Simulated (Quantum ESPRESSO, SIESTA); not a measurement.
A SIESTA input for a self-consistent single point of LiBeSb (P6_3mc, 6 atoms in the cell) (DFT, LDA PW92, numerical atomic orbitals DZP, PseudoDojo LDA standard norm-conserving potentials (rewritten from UPF to PSML)):

```
# files in the folder: Li.psml Be.psml Sb.psml (PseudoDojo LDA standard)
SystemName  LiBeSb
SystemLabel siesta

NumberOfAtoms                6
NumberOfSpecies              3
%block ChemicalSpeciesLabel
  1 3 Li
  2 4 Be
  3 51 Sb
%endblock ChemicalSpeciesLabel
LatticeConstant              1.0 Bohr
%block LatticeVectors
     7.727054219    0.000000000    0.000000000
    -3.863528054    6.691824453    0.000000000
     0.000000000    0.000000000   12.557558910
%endblock LatticeVectors
AtomicCoordinatesFormat      Ang
%block AtomicCoordinatesAndAtomicSpecies
     0.000000000    0.000000000    4.336640552  1
     0.000000000    0.000000000    1.014053552  1
     2.044492378    1.180385820    3.370631608  2
    -0.000002378    2.360775180    0.048044608  2
     2.044492378    1.180385820    5.915400991  3
    -0.000002378    2.360775180    2.592813991  3
%endblock AtomicCoordinatesAndAtomicSpecies

XC.functional                LDA
XC.authors                   PW92
PAO.BasisSize                DZP
PAO.EnergyShift              0.01 Ry
PAO.Polarization.NonPerturbative true
MeshCutoff                   350 Ry
%block kgrid.MonkhorstPack
    9   0   0  0.0
    0   9   0  0.0
    0   0   5  0.0
%endblock kgrid.MonkhorstPack
OccupationFunction           FD
ElectronicTemperature        50.0 meV

MaxSCFIterations             150
SCF.Mixer.Method             Pulay
SCF.Mixer.Weight             0.1
SCF.Mixer.History            6
SCF.DM.Tolerance             1.0E-04
Diag.ParallelOverK           true
WriteForces                  true
Charge.Mulliken              end
```

Question: Write the same calculation as an input for Quantum ESPRESSO.

Answer: One input that does it (others would too):

```fortran
&control
  calculation = 'scf'
  prefix = 'pwscf'
  outdir = './work'
  pseudo_dir = './'
  tprnfor = .true.
  tstress = .true.
/
&system
  ibrav = 0
  nat = 6
  ntyp = 3
  ecutwfc = 40
  ecutrho = 200
  occupations = 'smearing'
  smearing = 'fermi-dirac'
  degauss = 0.0036749
/
&electrons
  conv_thr = 1.0d-9
  mixing_beta = 0.3
/
ATOMIC_SPECIES
Li     6.9400  li_lda_v1.4.uspp.F.UPF
Be     9.0122  be_lda_v1.4.uspp.F.UPF
Sb   121.7600  sb_lda_v1.4.uspp.F.UPF
CELL_PARAMETERS angstrom
   4.08898076     0.00000000     0.00000000
  -2.04449038     3.54116121     0.00000000
   0.00000000     0.00000000     6.64517400
ATOMIC_POSITIONS crystal
Li    0.00000000    0.00000000    0.65260000
Li    0.00000000    0.00000000    0.15260000
Be    0.66666667    0.33333333    0.50723000
Be    0.33333333    0.66666667    0.00723000
Sb    0.66666667    0.33333333    0.89018000
Sb    0.33333333    0.66666667    0.39018000
K_POINTS automatic
9 9 5  0 0 0
```

Basis settings and potentials, where a program has them, do not carry over. This input uses DFT, LDA (PZ), plane waves, GBRV 1.5 ultrasoft (LDA) pseudopotentials. LDA parametrisations can differ slightly between programs.

The starting cell comes from a database of computed structures (which also holds hypothetical and non-ambient phases and stackings), without a prior relaxation at this level. For this run, on top of that: lattice scaled by 0.98.
